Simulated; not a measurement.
## BaZr(S,Se)3: Ba2Zr2S5Se

A 20-atom cell of BaZr(S,Se)3 started in the GdFeO3-type perovskite structure, site fractions S 0.833, Se 0.167, short-range order -0.05 in the first shell of the mixed sites (0 is random, a negative value favours unlike neighbours), space group P1 at the end.

Levels used, each named beside its values: PBE (plane waves to 420 eV, PAW); PBE with spin-orbit coupling (plane waves to 420 eV, PAW); HSE06 (plane waves to 420 eV, PAW). Geometries and values that name no level are of the first. Values not marked SOC have no spin–orbit coupling; PBE gaps are too small against experiment. Its k-point mesh 3×3×2, Fermi–Dirac width 0.01 eV. HSE06 ran on meshes of its own (2×2×2); its edges and gaps are taken over the mesh and over extra points off it, mostly where PBE has its edges.

- volume per atom = 25.86 Å³
- Ba–Zr bonds = 4.360 Å on average, from 3.969 to 4.749 (30)
- Ba–S bonds = 3.317 Å on average, from 3.169 to 3.601 (27)
- S–Zr bonds = 2.567 Å on average, from 2.490 to 2.676 (20)
- Ba–Se bonds = 3.510 Å on average, from 3.220 to 3.944 (7)
- check of the structure type = not passed: over a tenth of the atoms count other neighbours than the ideal type within 1.2 times their shortest bond (scaled by covalent radii), so no mixing enthalpy is given
- PBE gap over the mesh and listed points off it = 0.98 eV
- HSE06 gap (2×2×2 mesh) = 1.70 eV
- PBE+SOC gap over the mesh and listed points off it = 0.92 eV

```
CELL_PARAMETERS angstrom
      0.03493    -0.00522     7.06506
      7.21063    -0.01653     0.03510
     -0.02329    10.15106    -0.00734
ATOMIC_POSITIONS crystal
  Ba 0.02529 0.06147 0.24049
  Ba 0.98774 0.94398 0.75351
  Ba 0.50750 0.45137 0.75124
  Ba 0.48758 0.54610 0.24904
  Zr 0.49853 0.99467 0.99412
  Zr 0.99758 0.49487 0.00130
  Zr 0.00192 0.48335 0.50437
  Zr 0.50994 0.99198 0.50903
  Se 0.57012 0.00440 0.24995
  S  0.43027 0.01539 0.75057
  S  0.06157 0.50676 0.75089
  S  0.93341 0.49375 0.24975
  S  0.78677 0.21404 0.96256
  S  0.21184 0.78881 0.02984
  S  0.28901 0.29223 0.03045
  S  0.71115 0.71313 0.96315
  S  0.70668 0.70624 0.53758
  S  0.29303 0.29265 0.46811
  Se 0.19943 0.79669 0.46562
  S  0.79061 0.20814 0.53843
```
